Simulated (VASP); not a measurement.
## TaC: stress against strain

TaC (rock salt, Fm-3m, 11.229 Å³/atom and stress up to 0.03 GPa in the relaxed cell, cube axes along x, y and z) under an equal strain ε along x and y, with z held. PBE in VASP (plane waves, PAW), 600 eV, 18×18×18 Γ-centred mesh, Methfessel-Paxton smearing 0.10 eV; ions are relaxed, or left where forces stay under 0.02 eV/Å, within the symmetry of each cell. Stress is positive for a compressed cell.

Here s stands for strain and y for stress xx.

```csv
strain (%),stress xx (GPa)
-3.00,?
-1.50,13.68
-1.00,8.78
-0.50,4.21
0.00,-0.03
0.50,-3.99
1.00,-7.70
1.50,-11.20
```

The 7 complete rows are fitted with a straight line, y against s. Means: s 0, y 0.536. About the means, the sum of products is -57.900 and the sum of squares of s is 7.0000; the slope is their ratio. Least squares gives y = 0.536 - 8.2714·s. Residuals (row less fit): 0.737, -0.027, -0.462, -0.566, -0.390, 0.035, 0.671; standard error 0.580 (degrees of freedom: 5). The slope gives the elastic constants C11 + C12 = about 830 GPa.

### Question
What does the fit predict for y at s = -3.00, and how far is the calculated value from it?

### Answer
y = 0.536 - 8.2714 × (-3.0) = 25.350 GPa. The calculation gives 30.44 GPa, 5.090 GPa above the prediction (12.2 % of the range of y in the table). The row lies outside the fitted rows, so this is an extrapolation. From the scatter of the fitted rows alone, a prediction at this place has a standard error of 0.904 GPa, so the miss is 5.6 times that.

A polynomial of degree 2 through the 12 other runs of the series gives 29.92 there, so most of the miss is curvature that the fit leaves out. In a metal these values are sensitive to mesh and smearing; energies are taken to zero smearing, stresses follow the free energy. For TaC: the electron count is odd and the run is not spin-polarised, which forces a metal. Rows are the converged runs of the series near zero and its far end, less any whose ions stayed unrelaxed beside relaxed ones; series whose fitted rows scatter by over a few per cent of the range, as at a crossing or softening among them, aren't shown in this form. Most that stay on the fit to the last digits aren't either.
